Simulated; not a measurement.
Short convergence ladders for MnCuO₂ (C2/m, 4 atoms in the cell)

```xyz
4
Lattice="2.7737 -1.4392 0.0000 2.7737 1.4392 0.0000 -1.4111 0.0000 5.6723" Properties=species:S:1:pos:R:3 pbc="T T T"
Mn     0.0000     0.0000     0.0000
Cu     2.0681     0.0000     2.8361
O      2.1437     0.0000     4.6514
O      1.9925     0.0000     1.0208
```
Moments meant for the start (each program seeds them in its own way; μB, in the order of the atoms Mn Cu O O): 4.0 0.0 0.0 0.0.

Base method: LDA (PW92)+U, default PAW files made with PBE (plane waves).

Base settings: basis.ecutwfc = 420 eV; kpoints.mp_grid.grid = 8 8 4; hamiltonian.xc = lda; hamiltonian.pseudopotentials = {kind: paw} (the program's default PAW files); hamiltonian.hubbard.sites = [{species: Mn, l: d, u_eff: 3.9}] eV; hamiltonian.hubbard.projectors = ortho-atomic; magnetization.spin_polarized = true; scf.occupations.method = gaussian; scf.occupations.width = 0.1 eV.

The count of work is k-points × plane waves × bands × iterations; it is no time. Core times come from one kind of shared machine, to one figure; runs under 30 s give none.

**The force threshold of a relaxation**

On MnCuO₂ (Cm, 4 atoms in the cell): one atom moved by 0.15 angstrom.

In this ladder: relax = atoms. The threshold applies to each component of the forces; the table gives the length of the largest force, which can lie above it.

The mesh stays at the base's, so the ladder's end is converged at best in this setting alone.

Only quantities that move along the ladder and can be compared are tabulated.

These are the values that this program gave, and no reference: magnets with a U can end in a higher state.

```tsv
relax.f_tol	free energy less the last step's (meV/atom)	largest force left (eV/Å)	relaxation steps	core time / last (rough)
0.2 eV/Å	0.38	0.0930	6	0.8
0.1 eV/Å	0.00	0.0077	7	1.0
0.05 eV/Å	0.00	0.0144	6	0.9
0.03 eV/Å	0.01	0.0195	6	1.0
0.02 eV/Å	0.01	0.0232	7	1.0
0.01 eV/Å	0.00	0.0007	7	1
0.005 eV/Å	0.00	0.0007	7	1
0.002 eV/Å	0.00	0.0007	8	1
0.001 eV/Å	0.00	0.0008	8	1
```

Coarsest relax.f_tol that holds the free energy within 0.1 meV/atom of the last step, with all finer ones: 0.1 eV/Å; the step before is off by 0.38 meV/atom.

Coarsest relax.f_tol that holds the largest force left within 0.01 eV/Å of the last step, with all finer ones: 0.01 eV/Å; the step before is off by 0.022 eV/Å.

**The size of a vacancy's supercell**

On MnCuO2 (C2/m, 8 atoms in the cell), and larger cells.

Steps: 2 x 1 x 1 supercell, one O atom taken out, nothing relaxed; 2 x 2 x 1 supercell, one O atom taken out, nothing relaxed; 2 x 2 x 2 supercell, one O atom taken out, nothing relaxed, with the mesh thinned in proportion. All Mn moments start parallel (ferromagnetic); no antiferromagnetic order was tried. The last step doubles the cell along the third axis only, so its small change doesn't show convergence with the vacancies' distance in the plane of the first two.

Only quantities that move along the ladder and can be compared are tabulated.

These are the values that this program gave, and no reference: magnets with a U can end in a higher state.

| atoms | energy of the cell with the vacancy less the whole one (holds the removed atom on the program's zero: only its change counts) (eV) | count of work / last | core time / last (rough) |
|---|---|---|---|
| 8 | 556.891 | 0.32 | 0.3 |
| 16 | 557.032 | 0.43 | 0.4 |
| 32 | 557.036 | 1.0 | 1 |

Smallest size that holds the energy of the cell with the vacancy less the whole one (holds the removed atom on the program's zero: only its change counts) within 0.05 eV of the last step, with all finer ones: 16, at 0.43 of the last step's count of work and about 0.4 of the last step's time; the step before is off by 0.15 eV.

On the base run: the starting cell comes from a database of computed structures (which also holds hypothetical and non-ambient phases and stackings), without a prior relaxation at this level. Its lattice was rescaled by up to half a per cent. With one magnetic atom in the cell only a parallel order is possible. With U or open f shells several self-consistent states can exist.

Keys are those of the program.
